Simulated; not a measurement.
**PbS under a change: pressure −1 GPa**

The parent structure is PbS in the rock salt structure (space group Fm-3m, No. 225; a = 6.0089 Å).

The change: hydrostatic tension (pressure −1 GPa).

Level of theory: PBE, PAW, 420 eV (no spin-orbit coupling). Γ-centred 10×10×10 mesh, Fermi–Dirac width 0.05 eV.

The volume per atom increases by 0.55 Å³ to 27.67 Å³ and the density falls by 0.145 g/cm³ (7.32 g/cm³ → 7.18 g/cm³). The lattice parameter a rises by 0.040 Å to 6.049 Å and the band gap goes up by 0.063 eV, from 0.49 eV to 0.56 eV. The gap character remains direct at L and the mean gap deformation potential ΔEg/Δln V comes out as +3.2 eV. The electron mass becomes 0.17 mₑ along k, 0.16 mₑ across (at L) (base: 0.16 mₑ (at L)) and the hole mass changes from 0.19 mₑ along k, 0.13 mₑ across (at L) to 0.21 mₑ along k, 0.14 mₑ across (at L). The valley order (the lowest conduction-band minima on the path, energy above the VBM, named in the base's zone) goes from L along ⟨111⟩ 0.49 eV; a point along ⟨110⟩, about 0.6 Å⁻¹ from Γ 1.36 eV to L along ⟨111⟩ 0.56 eV; a point along ⟨110⟩, about 0.6 Å⁻¹ from Γ 1.40 eV.

Spin-orbit coupling, missing from the scalar runs, can matter with Pb. Load acts through the strain it causes; cell and atoms are relaxed under it. Masses are band curvatures over ±0.01 Å⁻¹ around the edge. Along k means along the line from Γ to the band edge. No phonon test of stability was made.
